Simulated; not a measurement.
Point defect Ni interstitial in alpha quartz

All values below come from PBE, PAW (plane waves to 420 eV). The supercell holds 72 host sites (2×2×2 repeats of a cell of 9 atoms), with a 2×2×2 Γ-centred k-point sampling for the final energies. Site at the start: void with 6O2Si nearest. Energies of charged states are corrected for periodic images (point charge plus alignment at distant sites). Dielectric constants: PBE linear response of the host. Host gap at this level: 5.68 eV. Finite-size and sampling errors can reach tenths of an eV here. PBE underestimates the host's gap, which shifts levels and can delocalise carriers. Spin–orbit coupling is left out, and no Hubbard U is applied to the open shells. Each state is the lowest found from its start. Two spin states are compared only for charge +2; at the other charges another spin state could lie lower.

Formation energies E_f are given with the Fermi level at the valence-band maximum. Chemical conditions: O-rich (Δμ(Ni) = -0.99 eV, bounded by NiO (Fm-3m), run ferromagnetic in a two-atom cell though its ground state is antiferromagnetic; only phases computed here count, gases as isolated molecules at 0 K); Si-rich (Δμ(Ni) = -1.06 eV, bounded by fluorite-type NiSi2; only phases computed here count, gases as isolated molecules at 0 K). Reference phases: Ni: fcc Ni, ferromagnetic.

The name describes the start; the neighbours show where the atoms ended.

Charges with a result: +2, +1, 0, −1. Others weren't obtained, and one of them could lie lower, also by skipping a charge.

```json
[
 {"charge": "+2", "moment (μB)": "2.0", "point group": "C2", "largest move off a lattice site (Å)": "0.44", "neighbours of the last Ni atom of the defect at the end (Å)": "O 2.11, O 2.11, O 2.15, O 2.15, O 2.20, O 2.20", "image correction with alignment (eV)": "2.15", "E_f, O-rich (eV)": "0.69", "E_f, Si-rich (eV)": "0.77", "above the lowest spin state (eV)": "0.00"},
 {"charge": "+2", "moment (μB)": "not spin-polarised", "point group": "C1", "largest move off a lattice site (Å)": "0.68", "neighbours of the last Ni atom of the defect at the end (Å)": "O 1.87, O 1.89, O 2.02, O 2.07, Si 2.49, Si 2.65, O 2.66", "image correction with alignment (eV)": "2.09", "E_f, O-rich (eV)": "1.38", "E_f, Si-rich (eV)": "1.46", "above the lowest spin state (eV)": "0.69"},
 {"charge": "+1", "moment (μB)": "1.0", "point group": "C2", "largest move off a lattice site (Å)": "0.43", "neighbours of the last Ni atom of the defect at the end (Å)": "O 2.15, O 2.15, O 2.15, O 2.15", "image correction with alignment (eV)": "0.68", "E_f, O-rich (eV)": "1.86", "E_f, Si-rich (eV)": "1.94", "above the lowest spin state (eV)": "0.00"},
 {"charge": "0", "moment (μB)": "not spin-polarised", "point group": "C1", "largest move off a lattice site (Å)": "0.89", "neighbours of the last Ni atom of the defect at the end (Å)": "O 1.96, O 1.98, Si 2.30, O 2.35, Si 2.35, O 2.66", "image correction with alignment (eV)": "0.00", "E_f, O-rich (eV)": "5.40", "E_f, Si-rich (eV)": "5.47", "above the lowest spin state (eV)": "0.00"},
 {"charge": "−1", "moment (μB)": "1.0", "point group": "C1", "largest move off a lattice site (Å)": "1.24", "neighbours of the last Ni atom of the defect at the end (Å)": "O 2.02, O 2.12, Si 2.15, Si 2.60, O 2.81", "image correction with alignment (eV)": "0.06", "E_f, O-rich (eV)": "10.37", "E_f, Si-rich (eV)": "10.45", "above the lowest spin state (eV)": "0.00"}
]
```

Point groups are those of the whole cell at tolerances of 0.03 and 0.1 Å ("near" where only the looser one holds); none is given for unsettled states.

Transition levels above the valence-band maximum: ε(+2/+1) = 1.17 eV; ε(+1/0) = 3.54 eV; ε(0/−1) = 4.97 eV. On the lower envelope of the bound states, inside the gap: (+2/+1) at 1.17 eV; (+1/0) at 3.54 eV; (0/−1) at 4.97 eV.

Flagged in the runs: a doubtful potential alignment, a host whose relaxation on this sampling wasn't shown to rest, a strain field that reaches the edge of the cell.
